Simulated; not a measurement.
# Convergence study of the plane-wave cutoff for BAs (R3m, 2 atoms in the cell)

```yaml
crystal:
  lattice:
    - [0.00000, 2.38283, 2.38283]
    - [2.38283, 0.00000, 2.38283]
    - [2.38283, 2.38283, 0.00000]
  atoms:
    - { symbol: B, position: [0.00606, 0.00606, 0.00606] }
    - { symbol: As, position: [0.25000, 0.25000, 0.25000] }
```

Computed with PBE, PAW files (plane waves).

Base settings: basis.ecutwfc = 420 eV; kpoints.mp_grid.grid = 9 9 9; hamiltonian.xc = pbe; hamiltonian.pseudopotentials = {kind: paw} (the program's default PAW files); scf.occupations.method = fermi_dirac; scf.occupations.width = 0.02 eV.

The second cell is the first with its lattice scaled by 0.98.

The mesh stays at the base's, so the ladder's end is converged at best in this setting alone.

The first pressure column holds the program's estimate of the finite-basis (Pulay) stress, which hides part of the cutoff error; the other is without it.

Only quantities that move along the ladder and can be compared are tabulated.

The count of work is k-points × plane waves × bands × iterations; it is no time. 

The starting cell has typed, rounded lattice constants, without a prior relaxation at this level. Its lattice was rescaled by up to half a per cent. One atom was moved a little off its site on purpose. In the base run, with a pressure of about 4 GPa the cell is away from its equilibrium volume at this level.

```csv
basis.ecutwfc,free energy less the last step's (meV/atom),energy of the compressed cell less the first (meV/atom),pressure (GPa),pressure without the Pulay estimate (GPa),largest difference of a force vector from the last step's (eV/Å),count of work / last
145 eV,13806.70,99.70,-11.26,-426.48,0.001,0.050
170 eV,7062.00,34.05,12.10,-257.62,0.109,0.060
190 eV,3959.15,26.94,9.29,-175.10,0.009,0.064
210 eV,2036.05,74.38,9.13,-110.46,0.053,0.074
230 eV,938.93,59.20,7.42,-60.90,0.071,0.080
250 eV,424.82,40.59,4.32,-29.90,0.046,0.13
295 eV,67.90,44.18,3.97,-2.13,0.011,0.17
335 eV,16.32,43.66,4.05,2.52,0.000,0.17
380 eV,3.15,43.72,4.01,3.68,0.001,0.23
420 eV,0.88,43.51,3.98,3.90,0.000,0.27
460 eV,0.35,43.50,3.98,3.96,0.000,0.31
505 eV,0.22,43.50,3.98,3.97,0.000,0.36
565 eV,0.16,43.49,3.97,3.97,0.000,0.44
630 eV,0.11,43.48,3.97,3.97,0.000,0.47
735 eV,0.07,43.48,3.97,3.97,0.000,0.62
840 eV,0.04,43.48,3.97,3.97,0.000,0.73
1010 eV,0.00,43.47,3.97,3.97,0.000,1.0
```

Coarsest basis.ecutwfc that holds the forces within 0.02 eV/Å of the last step, with all finer ones: 295 eV, at 0.17 of the last step's count of work; the step before is off by 0.046 eV/Å.

Coarsest basis.ecutwfc that holds the pressure without the Pulay estimate within 1 GPa of the last step, with all finer ones: 380 eV, at 0.23 of the last step's count of work; the step before is off by 1.4 GPa.

Coarsest basis.ecutwfc that holds the pressure within 0.1 GPa of the last step, with all finer ones: 295 eV, at 0.17 of the last step's count of work; the step before is off by 0.35 GPa.

The energy difference between the two cells stays within 1 meV/atom of the last step's from 295 eV on, the total only from 420 eV on: much of the error is common to both cells and cancels.

At the lowest cutoff the pressure without the Pulay estimate lies 430 GPa under the last step's, the usual sign of Pulay stress in an incomplete plane-wave basis.

Keys are those of the program.
